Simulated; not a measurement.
Short convergence ladders for Ca3BiP (Pm-3m, 5 atoms in the cell)

```xyz
5
Lattice="5.4012 0.0000 0.0000 0.0000 5.4012 0.0000 0.0000 0.0000 5.4012" Properties=species:S:1:pos:R:3 pbc="T T T"
Ca     0.0000     2.7006     2.7006
Ca     2.7006     0.0000     2.7006
Ca     2.7006     2.7006     0.0000
Bi     0.0000     0.0000     0.0000
P      2.7006     2.7006     2.7006
```

Base method: LDA (PW92), default PAW files made with PBE (plane waves).

Base settings: basis.ecutwfc = 420 eV; kpoints.mp_grid.grid = 5 5 5; hamiltonian.xc = lda; hamiltonian.pseudopotentials = {kind: paw} (the program's default PAW files); scf.occupations.method = fermi_dirac; scf.occupations.width = 0.1 eV.

The count of work is k-points × plane waves × bands × iterations; it is no time. Core times come from one kind of shared machine, to one figure; runs under 30 s give none.

**Zone-centre phonons against the mesh**

In this ladder: phonons.method = dfpt.

Frequencies are those of the unrelaxed cell, without the LO-TO term of polar crystals. A negative value stands for an imaginary frequency: at this level and lattice constant the cubic structure is unstable against that mode, a saddle held by symmetry and not a minimum.

Only quantities that move along the ladder and can be compared are tabulated.

```csv
kpoints.mp_grid.grid,highest zone-centre frequency (cm⁻¹),lowest optical frequency (cm⁻¹),core time / last (rough)
2 2 2,309.9,-43.1,–
3 3 3,332.7,-48.8,–
4 4 4,336.1,-33.3,0.1
6 6 6,336.7,-26.2,0.3
7 7 7,336.7,-25.6,0.3
9 9 9,336.7,-25.2,0.5
11 11 11,336.7,-25.2,1
```

Coarsest kpoints.mp_grid.grid that holds the lowest optical frequency within 2 cm⁻¹ of the last step, with all finer ones: 6 6 6, at about 0.3 of the last step's time; the step before is off by 8.1 cm⁻¹.

Coarsest kpoints.mp_grid.grid that holds the highest zone-centre frequency within 10 cm⁻¹ of the last step, with all finer ones: 3 3 3; the step before is off by 27 cm⁻¹.

**The size of a vacancy's supercell**

On Ca3BiP (Pm-3m, 10 atoms in the cell), and larger cells.

Steps: 2 x 1 x 1 supercell, one Ca atom taken out, nothing relaxed; 2 x 2 x 1 supercell, one Ca atom taken out, nothing relaxed; and so on, with the mesh thinned in proportion.

Only quantities that move along the ladder and can be compared are tabulated.

| atoms | energy of the cell with the vacancy less the whole one (holds the removed atom on the program's zero: only its change counts) (eV) | count of work / last |
|---|---|---|
| 10 | 1776.579 | 0.16 |
| 20 | 1776.402 | 0.56 |
| 40 | 1776.308 | 1.0 |

Smallest size that holds the energy of the cell with the vacancy less the whole one (holds the removed atom on the program's zero: only its change counts) within 0.05 eV: not settled: the last two steps still differ by 0.093 eV, over half the tolerance, so the ladder does not show it.

On the base run: the starting cell comes from a database of computed structures (which also holds hypothetical and non-ambient phases and stackings), without a prior relaxation at this level. Its lattice was rescaled by up to half a per cent. The run gives no clean gap (levels at the Fermi energy touch, overlap or are partly filled at this smearing), which alone does not show that the compound is a metal.

Left out of this page: 2 runs of the series stopped by limits of time or memory.

Keys are those of the program.
